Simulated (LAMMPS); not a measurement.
MD of Ni3Al (L1_2) at zero pressure, 864 atoms, started as a crystal; each row is its own run. The two hottest runs lie above the melting point of real Ni3Al; a periodic crystal without surfaces can persist there in a short run.

Level of theory: classical MD, pair style meam, file MoCoNiVFeAlCr_2nn.meam, run in LAMMPS.

```csv
T (K),volume (Å³/atom)
200,11.456
300,11.498
740,11.696
990,11.816
1240,11.945
1730,12.236
1980,12.413
```

**Question.** Fit a straight line, y = a + b x, to these rows (x is the first column, y the second) and predict the run at x = 1480.

**Answer.** Least squares gives a = 11.322 and b = 0.0005304. At x = 1480 the fit predicts 12.107 Å³/atom. The run itself gave 12.0813 ± 0.0006 Å³/atom, so the fit is 0.21 % high.
